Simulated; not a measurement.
Where the default PAW files enter, the runs use the earlier of the program's two default sets.

Given:

```
BP
1.0
    3.20471     0.00000     0.00000
    0.00000     3.20471     0.00000
    1.60235     1.60235     2.26607
B P
1 1
Direct
  0.00000   0.00000   0.00000
  0.75000   0.25000   0.50000
```

Space group of this cell: F-43m, zinc blende. The cell is taken as given.

Calculation: r2SCAN (plane waves, PAW).

The current runs along the normal of the first two printed vectors; no spin-orbit coupling. Scaled by the factor s: both lengths across the current (ions clamped). Meshes 14×14×14 and 10×10 across the current in all rows.

| s | mean pressure (GPa) | slowest mid-gap decay constant κ (1/Å) |
|---|---|---|
| 0.98 | 7.9 | ? |
| 1.00 | 0.5 | 0.182 |
| 1.02 | -5.8 | 0.195 |

Take the slope of the slowest mid-gap decay constant κ against ln s from the two given rows, extrapolate to s = 0.98, and say what the run there gives.

Slope = (0.195 − 0.182) / ln 1.02 = 0.656 1/Å. The line gives 0.182 + (0.656) × ln 0.98 = 0.169 1/Å. The run gives 0.168 1/Å, which agrees with the line within the rounding of the values.
